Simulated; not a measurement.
# (GaAs)5/(AlAs)5 wurtzite (10-10) superlattice on GaAs (GaAs and AlAs held in this type, which need not be the stable form)

A (10-10) superlattice of 5 layers of GaAs and 5 of AlAs (both in the wurtzite type), in-plane lattice that of GaAs; the cell holds Ga10As20Al10 (GaAs and AlAs held in this type, which need not be the stable form). Offsets are the edge of AlAs less that of GaAs.

Methods: PBE (plane waves to 420 eV, PAW); HSE06 (plane waves to 420 eV, PAW). Geometries and values that name no level are of the first. Spin–orbit coupling is left out; PBE gaps are too small against experiment. Its k-point mesh 8×5×1, Fermi–Dirac width 0.01 eV. HSE06 ran on meshes of its own (5×3×3); its edges and gaps are taken over the mesh and over extra points off it, mostly where PBE has its edges.

| Quantity | Result |
|---|---|
| period | 35.01 Å |
| in-plane lattice vector | 4.050 Å |
| strain of bulk AlAs held on this lattice, in plane and along the normal | +0.20 and +0.47 %, then -0.18 % |
| PBE gap of the superlattice over the mesh and listed points off it | 0.66 eV |
| valence offset, AlAs less GaAs (PBE) | -0.42 eV |
| valence offset, AlAs less GaAs (HSE06 edges on the PBE line-up) | -0.46 eV |
| conduction offset, AlAs less GaAs (HSE06 edges on the PBE line-up) | +0.85 eV |
| alignment (HSE06 edges on the PBE line-up) | type I (straddling) |

```
CELL_PARAMETERS angstrom
      4.05029     0.00000     0.00000
      0.00000     6.67414     0.00000
      0.00000     0.00000    35.00646
ATOMIC_POSITIONS crystal
  Ga 0.00000 0.00162 0.00010
  As 0.00000 0.37595 0.00003
  Ga 0.50000 0.50146 0.03355
  As 0.50000 0.87590 0.03353
  Ga 0.50000 0.00215 0.10028
  As 0.50000 0.37627 0.10034
  Ga 0.00000 0.50218 0.13371
  As 0.00000 0.87633 0.13369
  Ga 0.00000 0.00221 0.20048
  As 0.00000 0.37638 0.20051
  Ga 0.50000 0.50221 0.23392
  As 0.50000 0.87638 0.23389
  Ga 0.50000 0.00218 0.30069
  As 0.50000 0.37633 0.30071
  Ga 0.00000 0.50215 0.33412
  As 0.00000 0.87627 0.33406
  Ga 0.00000 0.00146 0.40085
  As 0.00000 0.37590 0.40087
  Ga 0.50000 0.50162 0.43430
  As 0.50000 0.87595 0.43437
  Al 0.50000 0.00072 0.50102
  As 0.50000 0.37422 0.50118
  Al 0.00000 0.50038 0.53424
  As 0.00000 0.87398 0.53407
  Al 0.00000 0.99979 0.60073
  As 0.00000 0.37369 0.60087
  Al 0.50000 0.49975 0.63407
  As 0.50000 0.87366 0.63391
  Al 0.50000 0.99974 0.70053
  As 0.50000 0.37364 0.70069
  Al 0.00000 0.49974 0.73387
  As 0.00000 0.87364 0.73371
  Al 0.00000 0.99975 0.80033
  As 0.00000 0.37366 0.80049
  Al 0.50000 0.49979 0.83367
  As 0.50000 0.87369 0.83353
  Al 0.50000 0.00038 0.90016
  As 0.50000 0.37398 0.90033
  Al 0.00000 0.50072 0.93338
  As 0.00000 0.87422 0.93322
```
